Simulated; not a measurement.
Structure of amorphous Si22O22C11N11H8 (periodic cell): The frame is taken from the quench, at a set temperature of 300 K (mean kinetic temperature of the stretch 430 K), run with the CHGNet potential and a short-range wall. O and N atoms were pushed apart under 1.9 Å during the dynamics, to hinder bonds among them. The volume is set by the preparation, not predicted. It is a model cell: composition and starting density were chosen by hand, and all elements were melted together. The stretch lasted under a few ps.

```
CELL_PARAMETERS angstrom
      9.84473     0.00000     0.00000
      0.00000     9.84473     0.00000
      0.00000     0.00000     9.84473
ATOMIC_POSITIONS crystal
  Si 0.75331 0.24236 0.45605
  Si 0.27246 0.34319 0.38910
  Si 0.92597 0.03318 0.95483
  Si 0.41728 0.38312 0.08032
  Si 0.93817 0.10464 0.26350
  Si 0.19689 0.93877 0.93746
  Si 0.11592 0.71751 0.46033
  Si 0.44231 0.49439 0.28916
  Si 0.40616 0.17196 0.88107
  Si 0.23862 0.82062 0.22290
  Si 0.68324 0.21996 0.75406
  Si 0.61426 0.66755 0.84098
  Si 0.47364 0.20497 0.56452
  Si 0.71101 0.84891 0.08334
  Si 0.95225 0.66583 0.18576
  Si 0.54533 0.15701 0.08418
  Si 0.77291 0.87073 0.43307
  Si 0.98328 0.44965 0.39354
  Si 0.60514 0.65124 0.51308
  Si 0.91020 0.46503 0.68566
  Si 0.46647 0.91205 0.42507
  Si 0.06397 0.79797 0.75680
  O  0.44381 0.18367 0.22686
  O  0.85567 0.38353 0.50062
  O  0.40398 0.54188 0.12890
  O  0.28320 0.06344 0.86495
  O  0.80998 0.76346 0.18880
  O  0.49026 0.77443 0.51158
  O  0.32433 0.28595 0.53940
  O  0.57950 0.32021 0.06595
  O  0.30599 0.51055 0.38642
  O  0.98012 0.04603 0.11836
  O  0.79063 0.93795 0.96607
  O  0.34259 0.32974 0.94526
  O  0.03510 0.35982 0.74614
  O  0.32912 0.90291 0.33677
  O  0.91988 0.51346 0.25484
  O  0.02787 0.56885 0.50977
  O  0.23831 0.93687 0.09725
  O  0.46841 0.05127 0.51031
  O  0.59258 0.28314 0.47375
  O  0.75092 0.72467 0.51413
  O  0.07421 0.82926 0.59157
  O  0.81045 0.19546 0.31015
  C  0.02573 0.23640 0.80383
  C  0.93301 0.20404 0.89857
  C  0.95338 0.62619 0.91307
  C  0.33156 0.71381 0.78714
  C  0.09051 0.74344 0.28783
  C  0.73123 0.42305 0.73976
  C  0.09237 0.17786 0.34748
  C  0.60591 0.55328 0.35241
  C  0.37737 0.30412 0.23881
  C  0.61840 0.91832 0.32205
  C  0.76526 0.11314 0.60782
  N  0.00121 0.61039 0.02679
  N  0.66981 0.50215 0.81097
  N  0.60511 0.94170 0.18508
  N  0.49300 0.20007 0.73398
  N  0.97618 0.63766 0.78340
  N  0.10108 0.32846 0.35922
  N  0.22731 0.78471 0.83825
  N  0.62894 0.71886 0.00119
  N  0.78661 0.99019 0.56842
  N  0.03204 0.92027 0.87195
  N  0.43741 0.65881 0.81517
  H  0.56710 0.66153 0.06119
  H  0.65663 0.59796 0.26263
  H  0.13856 0.13091 0.44532
  H  0.54914 0.55382 0.61312
  H  0.88613 0.28789 0.95122
  H  0.16770 0.14153 0.27353
  H  0.66986 0.46960 0.37222
  H  0.09683 0.15557 0.77519
```

Level of theory: PBE, scalar-relativistic without spin-orbit coupling (plane waves to 420 eV, PAW). Sampling: the zone centre alone; Fermi-Dirac width 0.02 eV; collinear spin, started from a total moment of 1 μB (at the end a net moment of 0.8 μB, with unpaired spins of both signs, a broken-symmetry state; no other order was tried). One k-point is coarse where levels lie close to the Fermi energy, as here: forces can move by some tenths of an eV/Å on a denser mesh.

What static pressure (without the ions' kinetic part) does the frame have on this sampling and cutoff?

2.46 GPa

Which atoms bear the largest forces, and how large is the r.m.s. force component?

N57 (3.91 eV/Å along [-0.49, 0.58, 0.65]), Si5 (3.73 eV/Å along [0.15, -0.76, 0.64]), C50 (3.53 eV/Å along [0.28, -0.93, -0.25]), O23 (3.21 eV/Å along [0.36, -0.93, -0.03]), Si17 (3.00 eV/Å along [0.19, 0.94, -0.28]), Si12 (2.90 eV/Å along [0.16, 0.06, -0.99]), Si1 (2.88 eV/Å along [0.12, 0.02, 0.99]), Si16 (2.66 eV/Å along [0.17, -0.95, 0.24]). The r.m.s. component is 1.04 eV/Å.
